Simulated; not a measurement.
Consider the energy of the reaction as written. Reaction: 1/2 cell B + 1/2 Cl2 (gas) → cell A. The sign is products less reactants.

Cell A: a slab of Al (fcc, Fm-3m) cut along (111), 9 atoms, hexagonal cell of 2.86 Å (7.1 Å²), symmetry P-3m1 within 0.02 Å, 17.4 Å thick under 15 Å of vacuum, in-plane vectors held at the crystal's; planes from bottom to top: Cl | Al × 7 | Cl; added, foreign or displaced atoms, above the top plane and below the bottom plane: two times Cl bound to 3 Al at 2.41 Å; spin state with PBE: run without spin, k-point mesh 18×18×1.
```
CELL_PARAMETERS angstrom
      2.85711     0.00000     0.00000
      1.42856     2.47433     0.00000
      0.00000     0.00000    32.78027
ATOMIC_POSITIONS crystal
  Al 0.00000 0.00000 0.28896
  Al 0.33333 0.33333 0.35751
  Al 0.66667 0.66667 0.42934
  Al 0.00000 0.00000 0.50000
  Al 0.33333 0.33333 0.57066
  Al 0.66667 0.66667 0.64249
  Al 0.00000 0.00000 0.71104
  Cl 0.33333 0.33333 0.76476
  Cl 0.66667 0.66667 0.23524
```

Cell B: a slab of Al (fcc, Fm-3m) cut along (111), 16 atoms, oblique cell of 5.71 × 2.86 Å (14.1 Å²), symmetry P2/m within 0.02 Å, 17.7 Å thick under 15 Å of vacuum, in-plane vectors held at the crystal's; planes from bottom to top: Cl | Al2 × 7 | Cl; added, foreign or displaced atoms, above the top plane and below the bottom plane: two times Cl over a hollow between 3 Al, off its centre, with the nearest Al at 2.38 Å and the other two somewhat farther; spin state with PBE: run without spin, k-point mesh 9×18×1.
```xyz
16
Lattice="5.7142 0.0000 0.0000 1.4286 2.4743 0.0000 0.0000 0.0000 32.7803" Properties=species:S:1:pos:R:3 pbc="T T T"
Al     0.0436    -0.0252     9.4177
Al     1.4105     0.8352    11.7967
Al     5.7059     1.6544    14.0468
Al     0.0000     0.0000    16.3901
Al     1.4369     0.8199    18.7335
Al     5.7322     1.6392    20.9836
Al    -0.0436     0.0252    23.3625
Al     2.7668     0.0522     9.4098
Al     4.2752     0.8308    11.6457
Al     2.8728     1.6405    14.0703
Al     2.8571     0.0000    16.3901
Al     4.2699     0.8339    18.7100
Al     2.8676     1.6435    21.1346
Al     2.9475    -0.0522    23.3705
Cl     1.6970     0.6698    25.2577
Cl     5.4458     1.8045     7.5226
```

Reference: an isolated Cl2 molecule (singlet) in a box of 11 × 11 × 14 Å.

All numbers come from an electronic-structure code, plane waves with PAW, its PAW set soft_1, cutoff 420 eV, 500 eV for r2SCAN. The structures are at rest with PBE, within the held lattices; other levels are single points on them. Neutral cells; Fermi-Dirac smearing of at most 0.10 eV in the solids, energies taken to zero width. The lattices are those relaxed with PBE, so at other levels the solids can be strained, which adds to the spread. A dispersion term (D3(BJ), or D4 for r2SCAN) was computed beside these levels and is taken off wherever the name lacks it. Space groups of crystals are read within 0.01 Å. Nuclei at rest; no vibrational terms. The structures are the rest points that the relaxations reached, not proven lowest. Values are for these cell sizes. Cell A has symmetry P-3m1 within 0.02 Å and got no random move, so less symmetric positions, which may lie lower, weren't tried. Cell B has symmetry P2/m within 0.02 Å and got no random move, so less symmetric positions, which may lie lower, weren't tried.

Question: What is the computed value (PBE)?

Answer: -0.28 eV, for 1/2 cell B + 1/2 Cl2 (gas) → cell A.

Question: How does the value move with the functional?

Answer: 
```json
[
 {"Method": "r2SCAN", "value (eV)": "-0.60", "less PBE": "-0.32"}
]
```

The levels shown span 0.32 eV, from r2SCAN (-0.60) to PBE (-0.28).
